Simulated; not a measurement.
Start of a relaxation of (GaP)3/(BeTe)1 zinc blende (110) superlattice on BeTe:

```xyz
8
Lattice="4.0051 0.0000 0.0000 0.0000 5.6632 0.0000 0.0000 0.0000 7.7396" Properties=species:S:1:pos:R:3 pbc="T T T"
Ga     0.0000     0.0000     0.0000
P      2.0026     1.4158     0.0000
Ga     2.0026     2.8316     1.9123
P      0.0000     4.2474     1.9123
Ga     0.0000     0.0000     3.8247
P      2.0026     1.4158     3.8247
Be     2.0026     2.8316     5.7822
Te     0.0000     4.2474     5.7822
```

These are PBE (plane waves to 420 eV, PAW) values and carry that method's errors. Scalar-relativistic, without spin–orbit coupling. Its k-point mesh 6×4×3, Fermi–Dirac width 0.01 eV.

Held fixed: cell quantities a, b, angles; free forces relaxed under 0.02 eV/Å.

**Question.** What does it relax into, and how much energy is released?

**Answer.** The energy falls by 1.021 eV, and the end has space group Pmm2, which the start had and the run cannot lower.

```xyz
8
Lattice="4.0051 0.0000 0.0000 0.0000 5.6632 0.0000 0.0000 0.0000 7.7512" Properties=species:S:1:pos:R:3 pbc="T T T"
Ga     0.0000     0.1332     0.1052
P      2.0026     1.4745    -0.0737
Ga     2.0026     2.8699     1.9152
P      0.0000     4.2599     1.9152
Ga     0.0000     0.1332     3.7252
P      2.0026     1.4745     3.9042
Be     2.0026     2.5812     5.7908
Te     0.0000     4.0632     5.7908
```
